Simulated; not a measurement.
Here is the system:

```
CELL_PARAMETERS angstrom
     -0.05394     2.20161     2.20161
      2.20161    -0.05394     2.20161
      2.14767     2.14767     0.00000
ATOMIC_POSITIONS crystal
  N  0.74676 0.74676 0.75324
  Al 0.00324 0.00324 0.99676
```

No spin polarisation.

Level of theory: PBE (PAW, no spin-orbit coupling). Settings: 13×13×13 k-points, 0.05 eV Fermi–Dirac smearing.

Task: Predict the space group and valence-band top at Γ.

Result: The space group comes out as Imm2 (No. 44) and the valence-band top at Γ (three highest levels, from the VBM) is 0.00, -0.22, -0.40 eV.

The levels and masses belong to the bands next to the band gap. The cells carry an imposed strain or load. Whether these cells are dynamically stable was not tested. The cell was made from AlN in the zinc blende structure (space group F-43m, No. 216) by this change: tensor shear ε_xy = −2.45 %. This is not the structure that AlN has at room temperature and ambient pressure.
